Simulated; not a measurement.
## One structure in several materials: (100) film, 4 layers, bare

Computed with PBE (plane waves to 420 eV, PAW).

Model cells with vacuum, each cut from its own PBE crystal and relaxed in the symmetry of the start; in-plane lattice held, smallest surface cell. Spin was allowed only where a name says so.

Scalar-relativistic, no spin-orbit coupling.

| material | work function (eV) |
|---|---|
| W (bcc), spin-polarised, net moment 0.0 μB | 4.10 |
| Ba (bcc) | 2.32 |
| K (bcc) | 2.28 |
| Li (bcc) | ? |
| Mo (bcc), spin-polarised, net moment 0.0 μB | 3.82 |
| Ta (bcc), spin-polarised, net moment 0.0 μB | 3.86 |
| Nb (bcc), spin-polarised, net moment 0.0 μB | ? |
| V (bcc), spin-polarised, net moment 1.5 μB | 3.74 |
| Na (bcc) | 2.72 |

### Question
What belongs in the gaps?

### Answer

- Li (bcc), work function (eV): 3.12
- Nb (bcc), spin-polarised, net moment 0.0 μB, work function (eV): 3.62
